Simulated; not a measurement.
Subject: the energy of the reaction as written. Reaction: 2 cell B → cell A. A negative value means that the right-hand side lies lower.

Cell A: a sheet of composition Li2F2 laid out as a (100) plane of LiF (rock salt, Fm-3m), 4 atoms, square cell of 2.88 Å (8.3 Å²), symmetry P4/nmm within 0.02 Å, 2.1 Å thick under 16 Å of vacuum, in-plane vectors held at the crystal's; planes from bottom to top: LiF × 2; all atoms within 0.5 Å of the crystal's sites, in a cell too small to show a reconstruction; a model cell; spin state with PBE: run without spin, k-point mesh 16×16×1.
```
CELL_PARAMETERS angstrom
      2.87604     0.00000     0.00000
      0.00000     2.87604     0.00000
      0.00000     0.00000    18.02090
ATOMIC_POSITIONS crystal
  F  0.00000 0.00000 0.44235
  Li 0.50000 0.50000 0.44693
  Li 0.00000 0.00000 0.55307
  F  0.50000 0.50000 0.55765
```

Cell B: a sheet of composition LiF laid out as a (100) plane of LiF (rock salt, Fm-3m), 2 atoms, square cell of 2.88 Å (8.3 Å²), symmetry P4/mmm within 0.02 Å, 0.0 Å thick under 16 Å of vacuum, in-plane vectors held at the crystal's; planes from bottom to top: LiF, all atoms in one plane; all atoms within 0.5 Å of the crystal's sites, in a cell too small to show a reconstruction; a model cell; spin state with PBE: run without spin, k-point mesh 16×16×1.
```
LiF
1.0
    2.87604     0.00000     0.00000
    0.00000     2.87604     0.00000
    0.00000     0.00000    16.00000
F Li
1 1
Direct
  0.00000   0.00000   0.50000
  0.50000   0.50000   0.50000
```

Plane-wave PAW calculations with the program, its PAW set soft_1, cutoff 420 eV. The structures are at rest with PBE, within the held lattices. Neutral cells; Fermi-Dirac smearing of at most 0.10 eV in the solids, energies taken to zero width. A dispersion term (D3(BJ), or D4 for r2SCAN) was computed beside these levels and is taken off wherever the name lacks it. Space groups of crystals are read within 0.01 Å. Static lattices, no vibrational contributions. Cell A has symmetry P4/nmm within 0.02 Å and got no random move, so less symmetric positions, which may lie lower, weren't tried. Cell B has symmetry P4/mmm within 0.02 Å and got no random move, so less symmetric positions, which may lie lower, weren't tried.

Problem. Estimate the value that PBE returns for this input.

Solution. -0.38 eV, for 2 cell B → cell A.
